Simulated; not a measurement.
Starting structure for W on the 1x1 (110) surface of 3C silicon carbide (cut with top plane C + Si), one in a 2x2 cell, started at the site 'over Si at depth 1.5 Å'.

Host crystal: 3C silicon carbide, with a band gap (PBE, scalar-relativistic without spin-orbit coupling).

```
CELL_PARAMETERS angstrom
      6.19426     0.00000     0.00000
      0.00000     8.76000     0.00000
      0.00000     0.00000    27.00000
ATOMIC_POSITIONS crystal
  C  0.00000 0.36841 0.35704
  C  0.00000 0.86841 0.35704
  C  0.50000 0.36841 0.35704
  C  0.50000 0.86841 0.35704
  Si 0.25000 0.27125 0.36602
  Si 0.25000 0.77125 0.36602
  Si 0.75000 0.27125 0.36602
  Si 0.75000 0.77125 0.36602
  C  0.25000 0.11854 0.41341
  C  0.25000 0.61854 0.41341
  C  0.75000 0.11854 0.41341
  C  0.75000 0.61854 0.41341
  Si 0.00000 0.99658 0.41191
  Si 0.00000 0.49658 0.41191
  Si 0.50000 0.99658 0.41191
  Si 0.50000 0.49658 0.41191
  C  0.00000 0.37268 0.47117
  C  0.00000 0.87268 0.47117
  C  0.50000 0.37268 0.47117
  C  0.50000 0.87268 0.47117
  Si 0.25000 0.24764 0.47189
  Si 0.25000 0.74764 0.47189
  Si 0.75000 0.24764 0.47189
  Si 0.75000 0.74764 0.47189
  C  0.25000 0.12267 0.52883
  C  0.25000 0.62267 0.52883
  C  0.75000 0.12267 0.52883
  C  0.75000 0.62267 0.52883
  Si 0.00000 0.99762 0.52811
  Si 0.00000 0.49762 0.52811
  Si 0.50000 0.99762 0.52811
  Si 0.50000 0.49762 0.52811
  C  0.00000 0.36850 0.58659
  C  0.00000 0.86850 0.58659
  C  0.50000 0.36850 0.58659
  C  0.50000 0.86850 0.58659
  Si 0.25000 0.24654 0.58809
  Si 0.25000 0.74654 0.58809
  Si 0.75000 0.24654 0.58809
  Si 0.75000 0.74654 0.58809
  C  0.25000 0.11836 0.64296
  C  0.25000 0.61836 0.64296
  C  0.75000 0.11836 0.64296
  C  0.75000 0.61836 0.64296
  Si 0.00000 0.02120 0.63398
  Si 0.00000 0.52120 0.63398
  Si 0.50000 0.02120 0.63398
  Si 0.50000 0.52120 0.63398
  W  0.25000 0.24654 0.72296
```

Calculation: PBE (plane waves to 420 eV, PAW).

Model: 49-atom slab, 7.7 Å thick at the start under the adsorbate (thin: gaps and levels are the slab's own), 3x3x1 mesh, Fermi-Dirac 0.01 eV, dipole correction, 24 atoms held, the rest relaxed; start symmetry kept, larger cells not searched; spin-polarised, no spin-orbit, no U, no dispersion correction. Held atoms (counted from 1): 1, 2, 3, 4, 5, 6, 7, 8, 9, 10, 11, 12, 13, 14, 15, 16, 17, 18, 19, 20, 21, 22, 23, 24.

Question: Which atoms move most when this structure relaxes, how far, and what energy is gained?

Answer: the energy falls by 3.10 eV. The run ends with a moment of 2.0 μB a cell, a value that depends on the mesh. At the end it is bonded to 2 C + 3 Si. In PBE this state lies 0.09 eV over the lowest of the starts that converged ('hollow C-C-Si-Si'). Moves over a fifth of the largest (Å, atoms counted from 1):

```csv
atom,Δx,Δy,Δz
W49,0.00,1.00,-1.14
```

Path of the relaxation:

```json
[
 {"step": "1", "E − E_final (eV)": "3.102"},
 {"step": "3", "E − E_final (eV)": "2.277"},
 {"step": "4", "E − E_final (eV)": "2.044"},
 {"step": "6", "E − E_final (eV)": "1.343"},
 {"step": "7", "E − E_final (eV)": "0.876"},
 {"step": "9", "E − E_final (eV)": "0.149"},
 {"step": "10", "E − E_final (eV)": "0.034"},
 {"step": "13", "E − E_final (eV)": "0.000"}
]
```
